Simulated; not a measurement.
KZnF3: response to strain

Consider KZnF₃ in the cubic perovskite structure (space group Pm-3m, No. 221; a = 4.127 Å). Axes: x, y, z lie along the cube axes.

Strains are applied to the cell and any free atomic positions relax.

Computed with PBE, no spin-orbit coupling.

Notes on the quantities. pressure: mean of the normal stresses, compression positive; energy relative to the base: free energy F.

| case | smallest direct gap | gap character | pressure | energy relative to the base |
|---|---|---|---|---|
| base | 5.22 eV | – | 0.01 GPa | 0 meV/atom |
| tensor shear ε_xy = +0.67 % | 5.20 eV | indirect, T → Γ | 0.01 GPa | +0.3 meV/atom |
| tensor shear ε_xy = +1.67 % | [?] | indirect, Y → Γ | 0.03 GPa | [?] |
| tensor shear ε_xy = +0.33 % | 5.21 eV | indirect, T → Γ | 0.01 GPa | +0.1 meV/atom |
| tensor shear ε_xy = +1.33 % | 5.17 eV | indirect, T → Γ | 0.02 GPa | +1.0 meV/atom |
| tensor shear ε_xy = +1.00 % | 5.19 eV | indirect, T → Γ | 0.02 GPa | +0.6 meV/atom |
| tensor shear ε_xy = +2.00 % | 5.14 eV | indirect, T → Γ | 0.04 GPa | +2.3 meV/atom |

Question: What belongs in the blanks?

Answer: 
- tensor shear ε_xy = +1.67 %, smallest direct gap: 5.15 eV
- tensor shear ε_xy = +1.67 %, energy relative to the base: +1.6 meV/atom

Whether these cells are dynamically stable was not tested. Many cubic perovskites are stable only at high temperature; tilts and polar distortions were not tested. Labels are those of the standard path for the cell's own space group.
